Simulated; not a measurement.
## ZrC, response to strain

Start from ZrC in the rock salt structure (space group Fm-3m, No. 225; a = 4.709 Å; relaxed with 0.1 eV smearing). Axes: x, y, z lie along the cube axes.

Strains are applied to the cell and any free atomic positions relax.

Method: PBE/PAW, without spin-orbit coupling.

Notes on the quantities. energy relative to the base: free energy F.

```tsv
uniaxial strain ε_zz (%)	energy relative to the base (meV/atom)
0	0.0
0.5	0.5
1	1.8
1.5	4.0
2	?
2.5	10.7
3	15.1
```

Task: Fit ΔE = Aε² + Bε³ (ε in %) to the rows shown and predict the withheld row.

Result: Least squares on the printed values gives A = 1.88 and B = -0.067 meV/atom (largest residual 0.0 meV/atom); this predicts 7.0 meV/atom, and the run gives 7.0 meV/atom, in agreement.

Whether these cells are dynamically stable was not tested. The final runs are not spin-polarised.
